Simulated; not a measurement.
The starting structures come from a database of crystals and need not be the phases stable at ambient conditions.

# Evanescent states of LaSc₃(BO₃)₄ (R32, not sure to be the ambient phase, 20 atoms a cell, 11.1 Å³ an atom) along the normal of (101)

All values below come from r2SCAN (plane waves, PAW).

The gap is the functional's own. No spin-orbit coupling. Mid-gap values are interpolated on the energy grid.

Energies count from the valence-band top; κ is the least over a 6×6 mesh across the current.

```
E (eV)  κ (1/Å)  where
------  -------  -----
0.12      0.211      Γ
0.34      0.326      Γ
0.57      0.388      Γ
0.81      0.430      Γ
1.03      0.462      Γ
1.26      0.485      Γ
1.50      0.499      Γ
1.73      0.504      Γ
1.96      0.504      Γ
2.19      0.502      Γ
2.42      0.499      Γ
2.65      0.494      Γ
2.88      0.487      Γ
3.10      0.479      Γ
3.33      0.469      Γ
3.56      0.458      Γ
3.79      0.444      Γ
4.03      0.428      Γ
4.25      0.408      Γ
4.49      0.384      Γ
4.71      0.345      Γ
```

Question: How thick must the barrier be to attenuate the transmission by 10^4 when the electrodes' Fermi level lies at 3.10 eV, and what attenuation does that film give at 1.50 eV?

Answer: d = 4 ln 10 / (2 × 0.479) = 9.6 Å. At 1.50 eV it gives 4 × 0.499/0.479 = 4.2 decades.
